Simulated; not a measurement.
Input and output of a self-consistent single point for CrCuO₂ (R-3m, 4 atoms in the cell) (unnamed code).

Method: RPBE+U, PAW files made with PBE (plane waves; the unnamed code).

```
CrCuO2
1.0
    1.51347     0.87380     5.70679
   -1.51347     0.87380     5.70679
    0.00000    -1.74760     5.70679
Cu Cr O
1 1 2
Direct
  0.00000   0.00000   0.00000
  0.50000   0.50000   0.50000
  0.10660   0.10660   0.10660
  0.89340   0.89340   0.89340
```
Moments meant for the start (each program seeds them in its own way; μB, in the order of the atoms Cu Cr O O): 0.0 3.0 0.0 0.0.

Reference input (self-consistent single point, DFT, PBE+U, plane waves, PAW files): basis.ecutwfc = 420 eV; kpoints.mp_grid.grid = 9 9 9; hamiltonian.xc = pbe; hamiltonian.pseudopotentials = {kind: paw} (the program's default PAW files); hamiltonian.hubbard.sites = [{species: Cr, l: d, u_eff: 3.7}] eV; hamiltonian.hubbard.projectors = ortho-atomic; magnetization.spin_polarized = true; scf.occupations.method = cold; scf.occupations.width = 0.2 eV. This run's input differs from it in these lines:

Unnamed-code input:
```diff
@@ -15,3 +15,3 @@
 hamiltonian:
-  xc: pbe
+  xc: rpbe
   pseudopotentials: { paw: { folder: ./paw }, kind: paw }
```

Log, with long lists cut:

```
SCF iter   1: F=—  HF=-11148.244483 eV  |F-HF|=—  |Δ(HF+E_count)|=         —  Δρ=5.25e-2 (↑4.82e-2 ↓5.25e-2)  dr2=1.27e0  dr2_m=6.45e-1  M=3.000 μB ∫|m|=3.516 μB  β_m=1.00  ethr=2.81e-3  ⟨swp⟩=1.0  Hψ=22231  notcnv=0
all-band conjugate gradients solve this SCF's bands
preconditioner: auto → none
   [... lines left out ...]
SCF iter  23: F=—  HF=-11149.752261 eV  |F-HF|=—  |Δ(HF+E_count)|=   5.97e-7  S|Δr|=   6.78e-8  Δρ=1.23e-5 (↑1.04e-5 ↓1.23e-5)  dr2=2.12e-7  dr2_m=1.53e-8  M=3.000 μB ∫|m|=3.314 μB  β_m=0.56  ethr=5.32e-10  ⟨swp⟩=2.0  Hψ=7040  notcnv=0  defer=132
SCF iter  24: F=-11149.752261 eV  HF=-11149.752261 eV  |F-HF|=4.00e-10  |Δ(HF+E_count)|=   4.16e-8  S|Δr|=   1.84e-8  Δρ=2.01e-6 (↑2.01e-6 ↓1.24e-6)  dr2=2.13e-9  dr2_m=6.29e-10  M=3.000 μB ∫|m|=3.314 μB  ethr=2.22e-10  ⟨swp⟩=5.4  Hψ=18776  notcnv=0
SCF 1 converged in 24 iterations: F = -11149.752261 eV  dr2 = 2.13e-9
Stability not checked (fill_not_monotonic)
Magnetization: 3.0000 μB (24.0000 up, 21.0000 down)
Absolute magnetization: 3.3158 μB (∫|ρ↑−ρ↓|, with the PAW one-centre terms)
Spin contamination: 0.0483 ħ² per cell (⟨S²⟩ above its minimum at these occupations)
Per-site moments (μB) at R_I (Å): [(-0.021528856823119547, 0.752825865577501), (2.5631048880939677, 0.8364339342342483), (-0.05873756484413857, 0.7528258655775013), (-0.05873756484413865, 0.752825865577501)]
Free energy (F): -11149.752261 eV
F+E_penalty+E_count: -11149.752263 eV  (lagrangian_ev)
   [... lines left out ...]
Fermi energy:    11.819477 eV
   [... lines left out ...]
--- Stress (GPa, compression-positive) ---
        4.750694       0.000000       0.000000
        0.000000       4.750694       0.000000
        0.000000       0.000000       9.103198
  P = ⅓ Tr σ = 6.2015 GPa (62.015 kbar)
  The stress holds the Pulay correction. Without it, at fixed plane waves, as pw.x and ABINIT print it: P = 5.8340 GPa
Occupation matrices written to occupation_matrices
```

The run converged in 24 iterations. 

The starting cell was generated: these elements placed on a structure prototype, without a prior relaxation; it need not be a known phase or ordering of this composition. Its lattice was rescaled by a random factor within 2.5 % of one. With one magnetic atom in the cell only a parallel order is possible. With U or open f shells several self-consistent states can exist. With a pressure of about 6 GPa the cell is away from its equilibrium volume at this level. The unnamed code's pressure includes its estimate of the finite-basis (Pulay) stress.

These are the values that this program gave, and no reference: magnets with a U can end in a higher state.
